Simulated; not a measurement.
Consider BaTiO₃ in the cubic perovskite structure (space group Pm-3m, No. 221; a = 3.9940 Å).

Structures relaxed with r2SCAN (PAW; 500 eV plane waves; no spin-orbit coupling).

Base:

Simulated powder pattern, Cu Kα1, λ = 1.54056 Å (kinematic, ideal powder, no thermal factors, no anomalous dispersion; the 10 strongest lines at most, above 2 %, up to 2θ = 90°):

```csv
2θ (°),I/Imax (%),hkl
22.24,19,(100)
31.65,100,(110)
39.03,25,(111)
45.38,35,(200)
51.09,10.0,(210)
56.38,38,(211)
66.12,20,(220)
75.16,16,(310)
79.53,8.3,(311)
83.84,6.8,(222)
```

The change: Hf takes the place of Ti on all its sites, then cell and atoms are relaxed.

Problem. Predict the new powder pattern.

Solution. 
Simulated powder pattern, Cu Kα1, λ = 1.54056 Å (kinematic, ideal powder, no thermal factors, no anomalous dispersion; the 10 strongest lines at most, above 2 %, up to 2θ = 90°):

```json
[
 {"2θ (°)": "21.25", "I/Imax (%)": "5.5", "hkl": "(100)"},
 {"2θ (°)": "30.23", "I/Imax (%)": "100", "hkl": "(110)"},
 {"2θ (°)": "43.28", "I/Imax (%)": "28", "hkl": "(200)"},
 {"2θ (°)": "48.70", "I/Imax (%)": "2.7", "hkl": "(210)"},
 {"2θ (°)": "53.70", "I/Imax (%)": "42", "hkl": "(211)"},
 {"2θ (°)": "62.88", "I/Imax (%)": "18", "hkl": "(220)"},
 {"2θ (°)": "71.34", "I/Imax (%)": "18", "hkl": "(310)"},
 {"2θ (°)": "79.40", "I/Imax (%)": "6.1", "hkl": "(222)"},
 {"2θ (°)": "87.26", "I/Imax (%)": "23", "hkl": "(321)"}
]
```

The indices refer to each structure's own conventional cell; one index is shown for lines that coincide.

No phonon test of stability was made. The final runs are not spin-polarised. Many cubic perovskites are stable only at high temperature; tilts and polar distortions were not tested. This is not the structure that BaTiO3 has at room temperature and ambient pressure.
